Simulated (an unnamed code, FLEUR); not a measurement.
An unnamed-code input for a self-consistent single point of Ti2InC (P6_3/mmc, 8 atoms in the cell) (DFT, LDA (PW92), plane waves, PAW files made with PBE):

Unnamed-code input:
```yaml
# Ti2InC
crystal:
  lattice:
    - [3.104234, 0.000000, 0.000000]
    - [-1.552117, 2.688346, 0.000000]
    - [0.000000, 0.000000, 13.989205]
  atoms:
    - { symbol: Ti, position: [0.666667, 0.333333, 0.578760] }
    - { symbol: Ti, position: [0.333333, 0.666667, 0.421240] }
    - { symbol: Ti, position: [0.333333, 0.666667, 0.078760] }
    - { symbol: Ti, position: [0.666667, 0.333333, 0.921240] }
    - { symbol: In, position: [0.666667, 0.333333, 0.250000] }
    - { symbol: In, position: [0.333333, 0.666667, 0.750000] }
    - { symbol: C, position: [0.000000, 0.000000, 0.500000] }
    - { symbol: C, position: [0.000000, 0.000000, 0.000000] }
basis:
  ecutwfc: 420.0 eV
kpoints:
  mp_grid:
    grid: [8, 8, 2]
hamiltonian:
  xc: lda
  pseudopotentials:
    paw: { folder: ./paw }
    kind: paw
scf:
  occupations:
    method: gaussian
    width: 0.1 eV
output:
  forces: true
  eigenvalues: true
  stress: true
```

Question: Give the FLEUR input for the same structure, mesh, smearing and functional.

Answer: One input that does it (others would too):

Input of the input generator:

```
Ti2InC
&input film=f /
5.8661526287 -0.0000001258 0.0000000000
-2.9330762054 5.0802372618 0.0000000000
0.0000000000 0.0000000000 26.4357661512
1.0
1.0 1.0 1.0

8
22 0.6666666667 0.3333333333 0.5787600000
22 0.3333333333 0.6666666667 0.4212400000
22 0.3333333333 0.6666666667 0.0787600000
22 0.6666666667 0.3333333333 0.9212400000
49 0.6666666667 0.3333333333 0.2500000000
49 0.3333333333 0.6666666667 0.7500000000
6 0.0000000000 0.0000000000 0.5000000000
6 0.0000000000 0.0000000000 -0.0000000000

&comp jspins=1 /
&exco xctyp='vwn' /
&kpt div1=8 div2=8 div3=2 gamma=t /
&end /
```

```xml
<?xml version="1.0" encoding="UTF-8" standalone="no"?>
<fleurInput fleurInputVersion="0.39">
   <comment>
      Ti2InC                                                                                              
   </comment>
   <calculationSetup>
      <cutoffs Kmax="4.5" Gmax="18.0" GmaxXC="18.0" numbands="0"/>
      <scfLoop itmax="100" minDistance="0.00001" maxIterBroyd="25" imix="Anderson" alpha="0.05" precondParam="0.0" spinf="2.0"/>
      <coreElectrons ctail="T" frcor="F" kcrel="0" coretail_lmax="0"/>
      <xcFunctional name="vwn" relativisticCorrections="F"/>
      <magnetism jspins="1"/>
      <soc l_soc="F" theta="0.0" phi="0.0" spav="F"/>
      <expertModes spex="0" secvar="F"/>
      <geometryOptimization l_f="T" forcealpha="1.0" forcemix="BFGS" epsdisp="0.00001" epsforce="0.00001"/>
      <ldaU l_linMix="F" mixParam="0.05" spinf="1.0"/>
   </calculationSetup>
   <cell>
      <bzIntegration valenceElectrons="82.0" mode="gauss" fermiSmearingEnergy="0.00367493">
         <kPointListSelection listName="default-1"/>
         <!-- k-points included here -->
         <xi:include xmlns:xi="http://www.w3.org/2001/XInclude" href="kpts.xml"> </xi:include>
      </bzIntegration>
      <!-- symmetry operations included here -->
      <xi:include xmlns:xi="http://www.w3.org/2001/XInclude" href="sym.xml"> </xi:include>
      <bulkLattice scale="1.0">
         <bravaisMatrix>
            <row-1>    5.8661526287000001    -0.0000001258000000     0.0000000000000000</row-1>
            <row-2>   -2.9330762053999999     5.0802372617999998     0.0000000000000000</row-2>
            <row-3>    0.0000000000000000     0.0000000000000000    26.4357661511999993</row-3>
         </bravaisMatrix>
      </bulkLattice>
   </cell>
   <atomSpecies>
      <species name="Titanium (Ti)" element="Ti" atomicNumber="22">
         <mtSphere radius="2.38" gridPoints="819" logIncrement="0.015"/>
         <atomicCutoffs lmax="10" lnonsphr="8"/>
         <electronConfig flipSpins="F">
            <coreConfig>(1s1/2) (2s1/2) (2p1/2) (2p3/2)</coreConfig>
            <valenceConfig>(3s1/2) (3p1/2) (3p3/2) (4s1/2) (3d3/2) (3d5/2)</valenceConfig>
            <stateOccupation state="(3d3/2)" spinUp="0.4" spinDown="0.4"/>
            <stateOccupation state="(3d5/2)" spinUp="0.6" spinDown="0.6"/>
         </electronConfig>
         <energyParameters s="4" p="4" d="3" f="4"/>
         <lo type="SCLO" l="0" n="3" eDeriv="0"/>
         <lo type="SCLO" l="1" n="3" eDeriv="0"/>
      </species>
      <species name="Indium (In)" element="In" atomicNumber="49">
         <mtSphere radius="2.68" gridPoints="925" logIncrement="0.014"/>
         <atomicCutoffs lmax="10" lnonsphr="8"/>
         <electronConfig flipSpins="F">
            <coreConfig>(1s1/2) (2s1/2) (2p1/2) (2p3/2) (3s1/2) (3p1/2) (3p3/2) (4s1/2) (3d3/2) (3d5/2) (4p1/2) (4p3/2)</coreConfig>
            <valenceConfig>(5s1/2) (4d3/2) (4d5/2) (5p1/2) (5p3/2)</valenceConfig>
            <stateOccupation state="(5p1/2)" spinUp="0.1666666666667" spinDown="0.1666666666667"/>
            <stateOccupation state="(5p3/2)" spinUp="0.3333333333333" spinDown="0.3333333333333"/>
         </electronConfig>
         <energyParameters s="5" p="5" d="5" f="4"/>
         <lo type="SCLO" l="2" n="4" eDeriv="0"/>
      </species>
      <species name="Carbon (C)" element="C" atomicNumber="6">
         <mtSphere radius="1.34" gridPoints="463" logIncrement="0.022"/>
         <atomicCutoffs lmax="6" lnonsphr="4"/>
         <electronConfig flipSpins="F">
            <coreConfig>(1s1/2)</coreConfig>
            <valenceConfig>(2s1/2) (2p1/2) (2p3/2)</valenceConfig>
            <stateOccupation state="(2p1/2)" spinUp="0.3333333333333" spinDown="0.3333333333333"/>
            <stateOccupation state="(2p3/2)" spinUp="0.6666666666667" spinDown="0.6666666666667"/>
         </electronConfig>
         <energyParameters s="2" p="2" d="3" f="4"/>
      </species>
   </atomSpecies>
   <atomGroups>
      <atomGroup species="Titanium (Ti)">
         <relPos label="                   1">-1.000/3.000 1.000/3.000 -.4212400000</relPos>
         <relPos label="                   2">1.000/3.000 -1.000/3.000 .4212400000</relPos>
         <relPos label="                   3">1.000/3.000 -1.000/3.000 .0787600000</relPos>
         <relPos label="                   4">-1.000/3.000 1.000/3.000 -.0787600000</relPos>
         <force calculate="T" relaxXYZ="TTT"/>
      </atomGroup>
      <atomGroup species="Indium (In)">
         <relPos label="                   5">-1.000/3.000 1.000/3.000 1.000/4.000</relPos>
         <relPos label="                   6">1.000/3.000 -1.000/3.000 -1.000/4.000</relPos>
         <force calculate="T" relaxXYZ="TTT"/>
      </atomGroup>
      <atomGroup species="Carbon (C)">
         <relPos label="                   7">.0000000000 .0000000000 1.000/2.000</relPos>
         <relPos label="                   8">.0000000000 .0000000000 .0000000000</relPos>
         <force calculate="T" relaxXYZ="TTT"/>
      </atomGroup>
   </atomGroups>
   <output dos="F" band="F" slice="F">
      <checks vchk="F" cdinf="F"/>
      <bandDOS minEnergy="-.5*Htr" maxEnergy="0.5*Htr" sigma="0.015" storeEVData="T"/>
      <vacuumDOS vacdos="F" integ="F" star="F" nstars="0" locx1="0.0" locy1="0.0" locx2="0.0" locy2="0.0" nstm="0" tworkf="0.0"/>
      <unfoldingBand unfoldBand="F" supercellX="1" supercellY="1" supercellZ="1"/>
      <plotting iplot="0" polar="F">
         <plot TwoD="T" vec1="  1.0  0.0  0.0" vec2="  0.0  1.0  0.0" vec3="  0.0  0.0  1.0" zero="  0.0  0.0  0.0" file="plot"/>
      </plotting>
      <chargeDensitySlicing numkpt="0" minEigenval="0.0" maxEigenval="0.0" nnne="0" pallst="F"/>
      <specialOutput eonly="F"/>
      <magneticCircularDichroism mcd="F" energyLo="-10.0" energyUp="0.0"/>
   </output>
  <!-- We include the file relax.xml here to enable relaxations (see documentation) -->
  <xi:include xmlns:xi="http://www.w3.org/2001/XInclude" href="relax.xml"> <xi:fallback/> </xi:include>
</fleurInput>
```

Basis, cutoffs, solver keys and any potentials are the target program's own. This input uses DFT, LDA (Vosko-Wilk-Nusair), all-electron FLAPW (FLEUR), scalar-relativistic valence. LDA parametrisations can differ slightly between programs.

The starting cell comes from a database of computed structures (which also holds hypothetical and non-ambient phases and stackings), without a prior relaxation at this level. Its lattice was rescaled by a random factor within 2.5 % of one.
